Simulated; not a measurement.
One structure in several materials: (110) film, 6 layers, bare, biaxial strain -1.5 %

Level of theory: PBE (plane waves to 420 eV, PAW).

Model cells with vacuum, each cut from its own PBE crystal and relaxed in the symmetry of the start; in-plane lattice held, smallest surface cell. Spin was allowed only where a name says so.

No spin-orbit coupling.

```csv
material,gap (eV)
GaAs (zinc blende),0.88
"SiC (zinc blende, 3C)",(withheld)
ZnSe (zinc blende),(withheld)
ZnS (zinc blende),2.30
GaSb (zinc blende),0.36
BN (zinc blende),2.47
"CdSe (zinc blende, the less common polytype)",1.09
```

### Question
Some entries are withheld; supply them.

### Answer

- SiC (zinc blende, 3C), gap (eV): 0.51
- ZnSe (zinc blende), gap (eV): 1.65
